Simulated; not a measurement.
A structure of Ge 9R (hch) (a stacking that need not occur in nature) off equilibrium:

```xyz
18
Lattice="4.0729 0.0000 0.0000 -2.0365 3.5273 0.0000 0.0000 0.0000 29.9298" Properties=species:S:1:pos:R:3 pbc="T T T"
Ge     0.0000     0.0000     0.0000
Ge     0.0000     0.0000     2.4942
Ge     0.0000     4.7030     3.3255
Ge     0.0000     4.7030     5.8197
Ge     0.0000     2.3515     6.6511
Ge     0.0000     2.3515     9.1452
Ge     0.0000     4.7030     9.9766
Ge     0.0000     4.7030    12.4708
Ge     0.0000     2.3515    13.3021
Ge     0.0000     2.3515    15.7963
Ge     0.0000     0.0000    16.6277
Ge     0.0000     0.0000    19.1218
Ge     0.0000     2.3515    19.9532
Ge     0.0000     2.3515    22.4474
Ge     0.0000     0.0000    23.2788
Ge     0.0000     0.0000    25.7729
Ge     0.0000     4.7030    26.6043
Ge     0.0000     4.7030    29.0985
```

The numbers are results of PBE (plane waves to 420 eV, PAW), not measurements. Spin–orbit coupling is left out. Its k-point mesh 12×12×2, Fermi–Dirac width 0.01 eV.

**Question.** What forces act on the atoms (eV/Å, in the order given), and what is the pressure?

**Answer.** 
```csv
atom,Fx,Fy,Fz
Ge1,0.000,0.000,-0.057
Ge2,0.000,0.000,0.090
Ge3,0.000,0.000,0.058
Ge4,0.000,0.000,-0.058
Ge5,0.000,0.000,-0.090
Ge6,0.000,0.000,0.057
Ge7,0.000,0.000,-0.057
Ge8,0.000,0.000,0.090
Ge9,0.000,0.000,0.058
Ge10,0.000,0.000,-0.058
Ge11,0.000,0.000,-0.090
Ge12,0.000,0.000,0.057
Ge13,0.000,0.000,-0.057
Ge14,0.000,0.000,0.090
Ge15,0.000,0.000,0.058
Ge16,0.000,0.000,-0.058
Ge17,0.000,0.000,-0.090
Ge18,0.000,0.000,0.057
```

Pressure: -0.05 GPa.
